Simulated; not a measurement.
Start of a relaxation of (GaAs)6/(InP)6 wurtzite (0001) superlattice on GaAs (GaAs and InP held in this type, which need not be the stable form):

```yaml
crystal:
  lattice:
    - [4.04958, 0.00000, 0.00000]
    - [-2.02479, 3.50704, 0.00000]
    - [0.00000, 0.00000, 41.25311]
  atoms:
    - { symbol: Ga, position: [0.33333, 0.66667, 0.00000] }
    - { symbol: As, position: [0.33333, 0.66667, 0.06083] }
    - { symbol: Ga, position: [0.66667, 0.33333, 0.08089] }
    - { symbol: As, position: [0.66667, 0.33333, 0.14172] }
    - { symbol: Ga, position: [0.33333, 0.66667, 0.16179] }
    - { symbol: As, position: [0.33333, 0.66667, 0.22262] }
    - { symbol: Ga, position: [0.66667, 0.33333, 0.24268] }
    - { symbol: As, position: [0.66667, 0.33333, 0.30351] }
    - { symbol: Ga, position: [0.33333, 0.66667, 0.32357] }
    - { symbol: As, position: [0.33333, 0.66667, 0.38440] }
    - { symbol: Ga, position: [0.66667, 0.33333, 0.40446] }
    - { symbol: As, position: [0.66667, 0.33333, 0.46529] }
    - { symbol: In, position: [0.33333, 0.66667, 0.48596] }
    - { symbol: P, position: [0.33333, 0.66667, 0.55046] }
    - { symbol: In, position: [0.66667, 0.33333, 0.57174] }
    - { symbol: P, position: [0.66667, 0.33333, 0.63624] }
    - { symbol: In, position: [0.33333, 0.66667, 0.65751] }
    - { symbol: P, position: [0.33333, 0.66667, 0.72201] }
    - { symbol: In, position: [0.66667, 0.33333, 0.74328] }
    - { symbol: P, position: [0.66667, 0.33333, 0.80779] }
    - { symbol: In, position: [0.33333, 0.66667, 0.82906] }
    - { symbol: P, position: [0.33333, 0.66667, 0.89356] }
    - { symbol: In, position: [0.66667, 0.33333, 0.91483] }
    - { symbol: P, position: [0.66667, 0.33333, 0.97933] }
```

Level of theory: PBE (plane waves to 420 eV, PAW). Spin–orbit coupling is left out. Its k-point mesh 9×9×1, Fermi–Dirac width 0.01 eV.

Held fixed: cell quantities a, b, angles; free forces relaxed under 0.02 eV/Å.

What does it relax into, and how much energy is released?

The energy falls by 0.344 eV, and the end has space group P3m1, which the start had and the run cannot lower.

```yaml
crystal:
  lattice:
    - [4.04958, 0.00000, 0.00000]
    - [-2.02479, 3.50704, 0.00000]
    - [0.00000, 0.00000, 41.20538]
  atoms:
    - { symbol: Ga, position: [0.33333, 0.66667, 0.99789] }
    - { symbol: As, position: [0.33333, 0.66667, 0.05861] }
    - { symbol: Ga, position: [0.66667, 0.33333, 0.07896] }
    - { symbol: As, position: [0.66667, 0.33333, 0.13960] }
    - { symbol: Ga, position: [0.33333, 0.66667, 0.15996] }
    - { symbol: As, position: [0.33333, 0.66667, 0.22060] }
    - { symbol: Ga, position: [0.66667, 0.33333, 0.24097] }
    - { symbol: As, position: [0.66667, 0.33333, 0.30162] }
    - { symbol: Ga, position: [0.33333, 0.66667, 0.32201] }
    - { symbol: As, position: [0.33333, 0.66667, 0.38269] }
    - { symbol: Ga, position: [0.66667, 0.33333, 0.40299] }
    - { symbol: As, position: [0.66667, 0.33333, 0.46320] }
    - { symbol: In, position: [0.33333, 0.66667, 0.48966] }
    - { symbol: P, position: [0.33333, 0.66667, 0.55184] }
    - { symbol: In, position: [0.66667, 0.33333, 0.57504] }
    - { symbol: P, position: [0.66667, 0.33333, 0.63737] }
    - { symbol: In, position: [0.33333, 0.66667, 0.66056] }
    - { symbol: P, position: [0.33333, 0.66667, 0.72289] }
    - { symbol: In, position: [0.66667, 0.33333, 0.74608] }
    - { symbol: P, position: [0.66667, 0.33333, 0.80841] }
    - { symbol: In, position: [0.33333, 0.66667, 0.83158] }
    - { symbol: P, position: [0.33333, 0.66667, 0.89392] }
    - { symbol: In, position: [0.66667, 0.33333, 0.91715] }
    - { symbol: P, position: [0.66667, 0.33333, 0.97993] }
```
